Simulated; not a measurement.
Defect: interstitial H in wurtzite ZnO, charge state +1. The step: several atoms move together, H the farthest; the atom moves 1.39 Å along (-0.24, -0.48, 0.06) of the unit cell; at the start the H atom is an interstitial bonded to a host O atom; the moving atom starts with neighbours O at 0.97; Zn at 2.11 Å and ends with O at 0.99; Zn at 2.18, Zn at 2.20 Å. A PBE band (plane-wave PAW, one k-point at (0.125, 0.250, 0.250), 72 host sites, 56 SCF runs with any check of the saddle's order, static, no finite-size correction) gives a forward barrier of 0.23 eV. The check of the saddle point's order was inconclusive, and it lies on a symmetry element of the cell, where a band can be held. The charge state is imposed; whether it is stable for some Fermi level was not computed. Sites that were not tried may lie lower.

Single points at the band's start and saddle point can refine it. Rough cost of one point, in units of the band's mean SCF on the same machine:

| Level | Cost of one point |
|---|---|
| PBE, a 2×2×2 k-point mesh shifted by half a step along c | about 3 |
| r2SCAN at 500 eV, one k-point at (0.125, 0.250, 0.250) | about 2 |

Question: Which of these move the barrier by more than 0.1 eV, and how far does each move it?

Answer: Not one does. PBE, a 2×2×2 k-point mesh shifted by half a step along c: -0.01 eV; r2SCAN at 500 eV, one k-point at (0.125, 0.250, 0.250): +0.02 eV. Each functional is compared with PBE at the same k-points.

The program is a code for electronic structure.
